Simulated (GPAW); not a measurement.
## Converging shifted k-point meshes: InP (R3m, 2 atoms in the cell)

```yaml
crystal:
  lattice:
    - [0.00000, 2.92619, 2.92619]
    - [2.92619, 0.00000, 2.92619]
    - [2.92619, 2.92619, 0.00000]
  atoms:
    - { symbol: In, position: [0.00493, 0.00493, 0.00493] }
    - { symbol: P, position: [0.25000, 0.25000, 0.25000] }
```

Level of theory: LDA (Perdew-Wang 92), GPAW PAW datasets LDA (gpaw-data 1.0.1) (plane waves; GPAW).

Base settings: mode = pw; ecut = 550 eV; xc = LDA; kpts = 5 5 5; mesh shift (steps) = 0 0 0; occupations.name = fermi-dirac; occupations.width = 0.02 eV; nbands = -4; convergence.density = 1e-05 e/electron; convergence.bands = -2.

In this ladder: kpts_shift = 0.5 0.5 0.5.

Only quantities that move along the ladder and can be compared are tabulated.

The count of work is k-points × plane waves × bands × iterations; it is no time. Core times come from one kind of shared machine, to one figure; runs under 30 s give none.

The starting cell has typed, rounded lattice constants, without a prior relaxation at this level. Its lattice was rescaled by up to half a per cent. One atom was moved a little off its site on purpose.

Steps (kpts): 2 2 2; 3 3 3; 4 4 4; 5 5 5; 6 6 6; 7 7 7; 8 8 8; 9 9 9; 10 10 10; 11 11 11; 13 13 13; 15 15 15; 19 19 19; 21 21 21.

### Question
What is the coarsest kpts that holds the forces within 0.01 eV/Å of the last step, with all finer ones?

### Answer
5 5 5, at 0.028 of the last step's count of work; the step before is off by 0.030 eV/Å.

### Question
What is the coarsest kpts that holds the pressure within 0.1 GPa of the last step, with all finer ones?

### Answer
3 3 3, at 0.0074 of the last step's count of work; the step before is off by 0.15 GPa.

### Question
What is the coarsest kpts that holds the free energy within 5 meV/atom of the last step, with all finer ones?

### Answer
3 3 3, at 0.0074 of the last step's count of work; the step before is off by 50 meV/atom.

| kpts | free energy less the last step's (meV/atom) | pressure (GPa) | largest difference of a force vector from the last step's (eV/Å) | count of work / last | core time / last (rough) |
|---|---|---|---|---|---|
| 2 2 2 | 49.53 | -1.08 | 0.656 | 0.0022 | – |
| 3 3 3 | 4.03 | -1.24 | 0.132 | 0.0074 | – |
| 4 4 4 | 0.45 | -1.25 | 0.030 | 0.010 | – |
| 5 5 5 | 0.11 | -1.24 | 0.004 | 0.028 | – |
| 6 6 6 | 0.09 | -1.23 | 0.002 | 0.027 | – |
| 7 7 7 | 0.06 | -1.23 | 0.003 | 0.047 | – |
| 8 8 8 | 0.05 | -1.23 | 0.002 | 0.067 | – |
| 9 9 9 | 0.03 | -1.23 | 0.001 | 0.095 | 0.1 |
| 10 10 10 | 0.02 | -1.23 | 0.001 | 0.12 | 0.1 |
| 11 11 11 | 0.02 | -1.23 | 0.001 | 0.16 | 0.2 |
| 13 13 13 | 0.01 | -1.23 | 0.000 | 0.26 | 0.2 |
| 15 15 15 | 0.00 | -1.23 | 0.000 | 0.39 | 0.6 |
| 19 19 19 | 0.00 | -1.23 | 0.000 | 0.75 | 1 |
| 21 21 21 | 0.00 | -1.23 | 0.000 | 1.0 | 1 |
